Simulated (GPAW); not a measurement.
Troubleshooting GPAW: a failed run on SiP₂ (Pa-3, 12 atoms in the cell). The aim is a self-consistent single point with DFT PBEsol, plane waves, GPAW PAW datasets PBEsol (made by gpaw-setup).

Cell that was meant: a = 5.6910 Å, b = 5.6910 Å, c = 5.6910 Å, α = 90.00°, β = 90.00°, γ = 90.00°.

Part of the input:

```python
from ase.units import GPa
from gpaw import GPAW, PW, FermiDirac

atoms = Atoms(['P', 'P', 'P', 'P', 'P', 'P', 'P', 'P', 'Si', 'Si', 'Si', 'Si', 'P'],
              cell=[[5.691000, 0.000000, 0.000000],
                    [0.000000, 5.691000, 0.000000],
                    [0.000000, 0.000000, 5.691000]],
[...]
                         [0.000000, 0.000000, 0.000000],
                         [2.845500, 0.000000, 2.845500],
                         [2.845500, 2.845500, 0.000000],
                         [0.000000, 2.845500, 2.845500],
                         [4.933778, 0.754399, 3.401664]],
              pbc=True)

calc = GPAW(mode=PW(600),
            xc='PBEsol',
            kpts=(3, 3, 3),
            occupations=FermiDirac(0.1),
            nbands=-21,
            convergence={'density': 1e-05},
            symmetry={'symmorphic': False, 'tolerance': 0.0005},
            maxiter=100,
```

Output (repeated stretches shortened):

```
     iter     time        total  log10-change:
                         energy   eigst   dens
iter:   1 --:--:--   326.897258
iter:   2 --:--:--   321.109353   +1.03  -0.60
Traceback (most recent call last):
   [... frames left out ...]
numpy.linalg.LinAlgError: The leading minor of order 98 of B is not positive definite. The factorization of B could not be completed and no eigenvalues or eigenvectors were computed.

The above exception was the direct cause of the following exception:

Traceback (most recent call last):
   [... frames left out ...]
ValueError: Too few plane waves or grid points
```

**Question.** Read the log: what does the program object to, and what is the fix?

**Answer.** The fault is one atom entered twice; here the program stops on it instead of giving results. To fix it, remove the duplicate atom. The program stopped with an error at about iteration 2.

An input that runs soundly differs in these lines (not the only fix; some lines may just follow from the change or write a value another way):
```diff
-atoms = Atoms(['P', 'P', 'P', 'P', 'P', 'P', 'P', 'P', 'Si', 'Si', 'Si', 'Si', 'P'],
+atoms = Atoms(['P', 'P', 'P', 'P', 'P', 'P', 'P', 'P', 'Si', 'Si', 'Si', 'Si'],
-                         [0.000000, 2.845500, 2.845500],
-                         [4.933778, 0.754399, 3.401664]],
+                         [0.000000, 2.845500, 2.845500]],
-            nbands=-21,
+            nbands=-20,
```

With that input, the run converged in 24 iterations: free energy E − TS (from the program's reference atoms) -71.3503 eV; Fermi level (on the code's own zero) 8.78 eV; pressure 0.54 GPa; largest force (vector length) 0.048 eV/Å (DFT PBEsol, plane waves, GPAW PAW datasets PBEsol (made by gpaw-setup)).

On the sound input: the starting cell comes from a database of published, mostly measured structures (it also holds non-ambient and calculated ones), without a prior relaxation at this level. The run gives no clean gap (levels at the Fermi energy touch, overlap or are partly filled at this smearing), which alone does not show that the compound is a metal. Without a gap this mesh is coarse (it stands for a supercell whose shortest vector is 17 Å).
